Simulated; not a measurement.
```
CELL_PARAMETERS angstrom
      3.94120     0.00000     0.00000
      0.00000     3.94120     0.00000
      0.00000     0.00000    32.89309
ATOMIC_POSITIONS crystal
  Mg 0.00000 0.00000 0.00239
  Se 0.50000 0.50000 0.00017
  Mg 0.50000 0.50000 0.08303
  Se 0.00000 0.00000 0.08419
  Mg 0.00000 0.00000 0.16728
  Se 0.50000 0.50000 0.16677
  Mg 0.50000 0.50000 0.24991
  Se 0.00000 0.00000 0.25020
  Mg 0.00000 0.00000 0.33342
  Se 0.50000 0.50000 0.33314
  Mg 0.50000 0.50000 0.41605
  Se 0.00000 0.00000 0.41656
  Mg 0.00000 0.00000 0.50030
  Se 0.50000 0.50000 0.49915
  Mg 0.50000 0.50000 0.58094
  Se 0.00000 0.00000 0.58316
  Li 0.00000 0.00000 0.66368
  Br 0.50000 0.50000 0.66695
  Li 0.50000 0.50000 0.75159
  Br 0.00000 0.00000 0.74981
  Li 0.00000 0.00000 0.83174
  Br 0.50000 0.50000 0.83353
  Li 0.50000 0.50000 0.91965
  Br 0.00000 0.00000 0.91638
```

These are PBE (plane waves to 420 eV, PAW) values and carry that method's errors. No spin–orbit coupling; PBE gaps are too small against experiment. Its k-point mesh 6×6×1, Fermi–Dirac width 0.01 eV.

Task: This cell holds two materials in layers. Name them, and give its gap.

Result: A (001) superlattice of 8 layers of MgSe and 4 of LiBr (both in the rock salt type), in-plane lattice that of BaO; the cell holds Mg8Se8Li4Br4.
* **strain of bulk MgSe held on this lattice, in plane and along the normal**: +1.20 %, then -0.70 %
* **strain of bulk LiBr held on this lattice, in plane and along the normal**: +1.16 %, then -0.93 %
* **PBE gap of the superlattice over the mesh and listed points off it**: 1.85 eV
* **band offsets**: not given, since the middle of a layer isn't like its bulk (the averaged potential bends, or planes rumple or pair)
